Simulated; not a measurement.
System: interstitial Al in zinc-blende AlSb (charge state +3). Calculation: PBE, PAW (plane waves to 420 eV).

64-site cell at the relaxed PBE lattice, one k-point at (0.250, 0.250, 0.250), smearing 0.01 eV, spin-restricted, no finite-size correction. Static, classical nuclei. Spin-orbit coupling is left out. The charge state is imposed; whether it is stable for some Fermi level was not computed. Sites that were not tried may lie lower. At one site or more, about 2.0 hole(s) lie at energies of the host's valence band, so they may not be on the defect.

Barriers: single points on a 2×2×2 k-point mesh shifted by half a step at the bands' geometries.

Relaxed starting cell (atoms counted from 1):

```xyz
65
Lattice="12.4498 0.0000 0.0000 0.0000 12.4498 0.0000 0.0000 0.0000 12.4498" Properties=species:S:1:pos:R:3 pbc="T T T"
Al     0.1204     0.1157     0.1251
Al     0.0088     0.0046     6.2217
Al     0.0088     6.2116     0.0150
Al     0.0906     6.0992     6.1086
Al     6.2157     0.0051     0.0153
Al     6.1033     0.0861     6.1082
Al     6.1040     6.0996     0.0949
Al     6.2013     6.1982     6.2087
Sb     1.5544     1.5506     4.6724
Sb     1.5722     1.5701    10.8723
Sb     1.5618     7.7886     4.6597
Sb     1.5607     7.7613    10.9181
Sb     7.7916     1.5587     4.6595
Sb     7.7655     1.5571    10.9189
Sb     7.7521     7.7495     4.6644
Sb     7.7543     7.7526    10.9256
Al     0.0166     3.1094     3.1196
Al    -0.0150     3.1133     9.3429
Al    -0.0145     9.3326     3.1236
Al     0.0833     9.3293     9.3398
Al     6.2111     3.1047     3.1145
Al     6.2358     3.0938     9.3344
Al     6.2362     9.3239     3.1039
Al     6.1341     9.3272     9.3379
Sb     1.5545     4.6625     1.5610
Sb     1.5608     4.6493     7.7981
Sb     1.5715    10.8620     1.5792
Sb     1.5606    10.9075     7.7717
Sb     7.7911     4.6491     1.5676
Sb     7.7522     4.6545     7.7604
Sb     7.7657    10.9087     1.5674
Sb     7.7531    10.9146     7.7617
Al     3.1139     0.0132     3.1200
Al     3.1159    -0.0176     9.3441
Al     3.1077     6.2085     3.1141
Al     3.0995     6.2319     9.3351
Al     9.3370    -0.0167     3.1242
Al     9.3347     0.0805     9.3418
Al     9.3278     6.2329     3.1057
Al     9.3288     6.1305     9.3384
Sb     4.6666     1.5509     1.5612
Sb     4.6523     1.5558     7.7975
Sb     4.6522     7.7874     1.5658
Sb     4.6585     7.7496     7.7604
Sb    10.8660     1.5674     1.5779
Sb    10.9112     1.5568     7.7710
Sb    10.9115     7.7611     1.5670
Sb    10.9162     7.7487     7.7596
Al     3.1143     3.1104     0.0239
Al     3.1073     3.1038     6.2185
Al     3.1161     9.3341    -0.0077
Al     3.1003     9.3252     6.2430
Al     9.3372     3.1135    -0.0065
Al     9.3285     3.0966     6.2434
Al     9.3360     9.3328     0.0907
Al     9.3293     9.3272     6.1404
Sb     4.6533     4.6506     4.6610
Sb     4.6451     4.6398    10.8548
Sb     4.6452    10.8444     4.6496
Sb     4.6670    10.9058    10.9157
Sb    10.8486     4.6406     4.6500
Sb    10.9085     4.6640    10.9153
Sb    10.9085    10.9049     4.6743
Sb    10.9239    10.9207    10.9308
Al     9.3360     9.3315     9.3395
```
Cell charge +3.

End state 1 differs by these moves (Å; atoms that move under 0.08 Å are left out):

```csv
atom,element,Δx,Δy,Δz
1,Al,-0.10,-0.10,-0.10
4,Al,-0.12,0.10,0.09
6,Al,0.09,-0.08,0.09
7,Al,0.08,0.10,-0.11
8,Al,-0.08,-0.05,-0.07
16,Sb,0.07,-0.01,-0.06
20,Al,-0.09,0.05,0.04
38,Al,0.03,-0.07,0.04
40,Al,0.14,-0.06,0.14
48,Sb,-0.06,0.01,0.07
55,Al,0.03,0.05,-0.09
56,Al,0.05,0.09,0.01
57,Sb,-0.05,-0.08,-0.06
62,Sb,0.09,-0.10,0.08
65,Al,-1.49,-1.62,-1.51
```

Q: Predict the forward and backward barriers to end state 1 from PBE, PAW.

A: forward 0.54 eV, backward 0.26 eV; at the saddle point atom 65 has neighbours 3 Al at 2.78; 3 Sb at 2.68 Å. The saddle point's order was not checked, and it lies on a symmetry element of the cell, where a band can be held.
